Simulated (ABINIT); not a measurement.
**Several settings converged on ZnSe (R3m, 2 atoms in the cell)**

```yaml
crystal:
  lattice:
    - [0.00000, 2.82083, 2.82083]
    - [2.82083, 0.00000, 2.82083]
    - [2.82083, 2.82083, 0.00000]
  atoms:
    - { symbol: Zn, position: [0.00512, 0.00512, 0.00512] }
    - { symbol: Se, position: [0.25000, 0.25000, 0.25000] }
```

Base method: LDA (PW92), PAW (JTH v2.0 LDA PAW) (plane waves; ABINIT).

Base settings: pseudos = [Zn.LDA_PW-JTH.xml, Se.LDA_PW-JTH.xml]; ecut = 30 Ha; pawecutdg = 60 Ha; ixc = 7; occopt = 3; tsmear = 0.01 eV; ngkpt = 3 3 3; nshiftk = 1; shiftk = 0 0 0; potentials = JTH v2.0 LDA PAW.

The count of work is k-points × plane waves × bands × iterations; it is no time. 

**The k-point mesh**

The second cell is the first with its lattice scaled by 0.98.

Only quantities that move along the ladder and can be compared are tabulated.

These are the values that this program gave, and no reference: the one-centre exchange-correlation terms come from a truncated expansion.

| ngkpt | free energy less the last step's (meV/atom) | energy of the compressed cell less the first (meV/atom) | pressure (GPa) | gap on the mesh (eV) | count of work / last |
|---|---|---|---|---|---|
| 2 2 2 | 792.71 | 48.55 | 3.45 | 0.853 | 0.0033 |
| 3 3 3 | 155.67 | 7.87 | -1.19 | 0.996 | 0.010 |
| 5 5 5 | 11.16 | -3.60 | -2.48 | 1.050 | 0.031 |
| 7 7 7 | 1.32 | -4.43 | -2.57 | 1.056 | 0.086 |
| 9 9 9 | 0.22 | -4.49 | -2.57 | 1.057 | 0.16 |
| 11 11 11 | 0.05 | -4.49 | -2.57 | 1.057 | 0.27 |
| 12 12 12 | 0.02 | -4.49 | -2.58 | 1.057 | 0.35 |
| 14 14 14 | 0.01 | -4.49 | -2.57 | 1.057 | 0.53 |
| 18 18 18 | 0.00 | -4.49 | -2.57 | 1.057 | 1.0 |

Coarsest ngkpt that holds the energy of the compressed cell less the first within 1 meV/atom of the last step, with all finer ones: 5 5 5, at 0.031 of the last step's count of work; the step before is off by 12 meV/atom.

Coarsest ngkpt that holds the free energy within 0.5 meV/atom of the last step, with all finer ones: 9 9 9, at 0.16 of the last step's count of work; the step before is off by 1.3 meV/atom.

The energy difference between the two cells stays within 1 meV/atom of the last step's from 5 5 5 on, the total only from 9 9 9 on: much of the error is common to both cells and cancels.

**The width of Fermi-Dirac smearing**

The mesh stays at the base's, so the ladder's end is converged at best in this setting alone.

Only quantities that move along the ladder and can be compared are tabulated; the gap is left out on so coarse a mesh.

These are the values that this program gave, and no reference: the one-centre exchange-correlation terms come from a truncated expansion.

| tsmear | free energy less the last step's (meV/atom) | pressure (GPa) | largest difference of a force vector from the last step's (eV/Å) |
|---|---|---|---|
| 1 eV | -359.29 | 2.08 | 0.033 |
| 0.5 eV | -41.76 | -0.24 | 0.009 |
| 0.2 eV | -2.03 | -1.04 | 0.001 |
| 0.1 eV | -0.08 | -1.18 | 0.000 |
| 0.02 eV | 0.00 | -1.19 | 0.000 |

Widest tsmear that holds the forces within 0.02 eV/Å of the last step, with all finer ones: 0.5 eV; the step before is off by 0.033 eV/Å.

Widest tsmear that holds the pressure within 0.05 GPa of the last step, with all finer ones: 0.1 eV; the step before is off by 0.15 GPa.

Widest tsmear that holds the free energy within 1 meV/atom of the last step, with all finer ones: 0.1 eV; the step before is off by 2.0 meV/atom.

**The setting tolerance**

The mesh stays at the base's, so the ladder's end is converged at best in this setting alone.

Only quantities that move along the ladder and can be compared are tabulated; the gap is left out on so coarse a mesh.

These are the values that this program gave, and no reference: the one-centre exchange-correlation terms come from a truncated expansion.

```csv
toldfe,pressure (GPa),largest difference of a force vector from the last step's (eV/Å)
0.0001 Ha,-1.05,0.011
1e-05 Ha,-1.06,0.006
1e-06 Ha,-1.09,0.000
1e-07 Ha,-1.17,0.000
1e-08 Ha,-1.19,0.000
1e-09 Ha,-1.19,0.000
```

Coarsest toldfe that holds the pressure within 0.05 GPa of the last step, with all finer ones: 1e-07 Ha; the step before is off by 0.09 GPa.

Coarsest toldfe that holds the forces within 0.005 eV/Å of the last step, with all finer ones: 1e-06 Ha; the step before is off by 0.006 eV/Å.

On the base run: the starting cell has typed, rounded lattice constants, without a prior relaxation at this level. Its lattice was rescaled by up to half a per cent. One atom was moved a little off its site on purpose.

Left out of this page: 3 runs of the series with a known weakness of the program.
